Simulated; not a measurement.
Sensitivity of a calculation on a (101) slab of AlNi (cut from a parent of space group no. 221; 10 atoms in the cell) to its settings

```xyz
10
Lattice="2.8597 0.0000 0.0000 0.0000 4.0442 0.0000 0.0000 0.0000 20.0885" Properties=species:S:1:pos:R:3 pbc="T T T"
Al     1.3847     0.4126     5.9756
Al     1.4439     2.4203     7.9772
Al     1.4115     0.3568    10.0948
Al     1.4021     2.3827    12.0725
Al     1.4985     0.4233    14.0799
Ni     0.0472     2.4048     6.0160
Ni    -0.0401     0.3829     7.9992
Ni     0.0114     2.4175    10.0657
Ni    -0.0238     0.3739    12.1107
Ni     0.0137     2.4245    14.0511
```

Base run A: PBE, PAW files run with an electronic-structure code, self-consistent single point.

Its settings: basis.ecutwfc = 30.9 Ry; kpoints.mp_grid.grid = 7 5 1; hamiltonian.xc = pbe; hamiltonian.pseudopotentials = {kind: paw} (the program's default PAW files); scf.occupations.method = cold; scf.occupations.width = 0.02 Ry; efield.axis = 3; efield.dipole_correction = true.

The starting cell comes from a database of computed structures (which also holds hypothetical and non-ambient phases and stackings), without a prior relaxation at this level. The slab is cut from that crystal, and its faces are unrelaxed. Its atoms were displaced at random. Spin polarisation is off. In the base run, forces exceed 1 eV/Å.

ΔF is the free energy per atom less that of run A. 

Runs:
- B: kpoints.mp_grid.shift: default → 0.5 0 0
- C: vacuum of 18 angstrom (first run: 12 Å)
- D: scf.occupations.width: 0.02 Ry → 0.0367 Ry
- E: crystal.symmetry.detect: default → false
- F: scf.convergence.dr2_threshold: default (1e-07 eV) → 0.1 eV
- G: scf.mixing.algorithm: default (the program chose MSR1) → broyden; scf.mixing.beta: default → 0.7
- H: scf.mixing.algorithm: default (the program chose MSR1) → msr1

| run | ΔF (meV/atom) | largest force (eV/Å) |
|---|---|---|
| A | 0.00 | 1.044 |
| B | 1.44 | 1.083 |
| C | 0.00 | 1.045 |
| D | 1.89 | 1.084 |
| E | 0.00 | 1.044 |
| F | 7.4 | 1.028 |
| G | 0.00 | 1.044 |
| H | 0.00 | 1.044 |

Run D against A: The free energy rises by 1.9 meV/atom and the largest force goes from 1.044 to 1.084 eV/Å.

Run B against A: The free energy goes up by 1.4 meV/atom and the largest force goes from 1.044 to 1.083 eV/Å.

Run H against A: The free energy hardly moves (within 1 meV/atom) and the largest force stays at 1.044 eV/Å.

Keys are those of the program.
